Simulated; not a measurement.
Take CaF2 in the fluorite structure (space group Fm-3m, No. 225; a = 5.511 Å) as the base. Axes: x, y, z lie along the cube axes.

(Cell as relaxed with PBE.)

Levels (PAW): PBE (420 eV, without spin-orbit coupling); PBEsol (420 eV, without spin-orbit coupling).

Each level relaxes its own structure.

```json
[
 {"base": "volume per atom", "PBE": "13.95 Å³", "PBEsol": "13.27 Å³"},
 {"base": "lattice parameter a", "PBE": "5.511 Å", "PBEsol": "5.420 Å"}
]
```

One thing is altered: the cell is compressed by 2.60 % along x with no lateral relaxation; the atoms relax in the strained cell.

| quantity | PBE | PBEsol |
|---|---|---|
| stress (xx, yy, zz, yz, xz, xy; compression positive) | (4.24, 1.14, 1.14, 0.00, 0.00, 0.00) GPa | ? |
| shortest interatomic distance | 2.366 Å | ? |
| energy relative to the base (free energy F) | +4.7 meV/atom | ? |

Task: Predict the PBEsol column.

Result: 
- stress (xx, yy, zz, yz, xz, xy; compression positive), PBEsol: (4.58, 1.34, 1.34, 0.00, 0.00, 0.00) GPa
- shortest interatomic distance, PBEsol: 2.327 Å
- energy relative to the base (free energy F), PBEsol: +4.9 meV/atom

PBE's shortest interatomic distance lies 0.039 Å above PBEsol's (1.7 %). Neither level is exact; PBEsol is the comparison here, not a measurement.

No phonon test of stability was made. The base started in Pca2_1 and relaxed to Fm-3m at this level.
